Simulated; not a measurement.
**What one layer a cell, next layer not shifted, start Pmmn does to PbSe**

Consider PbSe (space group Cmcm, No. 63; a = 4.275 Å, b = 11.992 Å, c = 4.433 Å; a cell from a computed database, its experimental status unchecked; a layered crystal).

One thing is altered: the layers are restacked (one layer a cell, next layer not shifted, start Pmmn; a/√3 is a third of the long diagonal of a hexagonal layer's cell, and shifts in brackets are in units of the in-plane vectors) and relaxed.

The values are results of r2SCAN+rVV10 (plane waves to 500 eV, PAW, scalar-relativistic without spin-orbit coupling), earlier PAW set, not measurements. Γ-centred 9×9×9 mesh, Fermi–Dirac width 0.05 eV, for the changed cell.

```tsv
quantity	base	changed	shift
volume per atom	28.41 Å³	28.94 Å³	+0.53 Å³
density	8.36 g/cm³	8.21 g/cm³	-0.15 g/cm³
space group	Cmcm (No. 63)	Fm-3m (No. 225)	–
shortest interatomic distance	2.809 Å	3.070 Å	+0.261 Å
energy relative to the base (σ→0)	0 meV/atom	-35 meV/atom	-35 meV/atom
band gap	1.17 eV	0.57 eV	-0.595 eV
gap character (in this cell's own zone, which can be folded)	–	direct at L	–
```

Final structure:

```
CELL_PARAMETERS angstrom
      0.00000     3.07011     3.07011
      3.07011     0.00000     3.07011
      3.07011     3.07011     0.00000
ATOMIC_POSITIONS crystal
  Pb 0.50000 0.50000 0.50000
  Se 0.00000 0.00000 0.00000
```

Spin-orbit coupling, missing from the scalar runs, can matter with Pb. Stability against distortions was not tested. The Cmcm base is not the structure that PbSe has at room temperature and ambient pressure. The restacked cell did not stay layered: it relaxed to rock salt, which is that structure. Labels are those of the standard path for the cell's own space group.

The program is a first-principles code.
